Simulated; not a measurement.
Start of a relaxation of hcp Y (0 0 1) on cubic ZrO2 (1 1 1) (film strained to the substrate, started from cuts of the bulks and a machine-learned relaxation; slabs O10Zr5 and Y4, which can lie off the formulas), prepared with a machine-learned potential:

```
CELL_PARAMETERS angstrom
      3.61756     0.00000    -0.00092
      1.80878     3.13290    -0.02425
     -0.00950     0.33478    25.65977
ATOMIC_POSITIONS crystal
  O  0.43450 0.28932 0.01433
  O  0.07724 0.94893 0.08943
  O  0.74130 0.61311 0.15064
  O  0.40837 0.27752 0.20886
  O  0.07587 0.94161 0.26659
  O  0.74410 0.60607 0.32506
  O  0.41328 0.26992 0.38261
  O  0.08309 0.93344 0.44100
  O  0.75856 0.59401 0.50202
  O  0.45144 0.23320 0.57603
  Zr 0.74014 0.61635 0.06432
  Zr 0.07370 0.94627 0.17935
  Zr 0.40305 0.27439 0.29571
  Zr 0.74642 0.60270 0.41214
  Zr 0.09291 0.92896 0.52713
  Y  0.81622 0.57956 0.62624
  Y  0.23401 0.89534 0.73925
  Y  0.90570 0.55978 0.85233
  Y  0.10174 0.95291 0.96650
```

The numbers are results of PBE (plane waves to 420 eV, PAW), not measurements. Scalar-relativistic, without spin–orbit coupling; the runs are not spin-polarised. Its k-point mesh 10×10×1, Fermi–Dirac width 0.05 eV.

Held fixed: cell quantities a, b, gamma; free forces relaxed under 0.04 eV/Å.

**Question.** What does it relax into, and how much energy is released?

**Answer.** The energy falls by 0.409 eV, and the end has space group P1.

```
CELL_PARAMETERS angstrom
      3.61756     0.00001     0.00006
      1.80878     3.13284    -0.03108
     -0.00251     0.27568    25.76934
ATOMIC_POSITIONS crystal
  O  0.43542 0.26834 0.02466
  O  0.10207 0.93455 0.09361
  O  0.76913 0.60091 0.15226
  O  0.43609 0.26720 0.20987
  O  0.10316 0.93345 0.26706
  O  0.77012 0.59978 0.32450
  O  0.43710 0.26600 0.38169
  O  0.10403 0.93229 0.43930
  O  0.77119 0.59860 0.49794
  O  0.43918 0.26450 0.56687
  Zr 0.76842 0.60114 0.06600
  Zr 0.10264 0.93408 0.18138
  Zr 0.43655 0.26651 0.29574
  Zr 0.77055 0.59920 0.41010
  Zr 0.10393 0.93215 0.52548
  Y  0.77266 0.59800 0.62655
  Y  0.10553 0.93205 0.73946
  Y  0.77171 0.59960 0.85207
  Y  0.10215 0.93505 0.96499
```
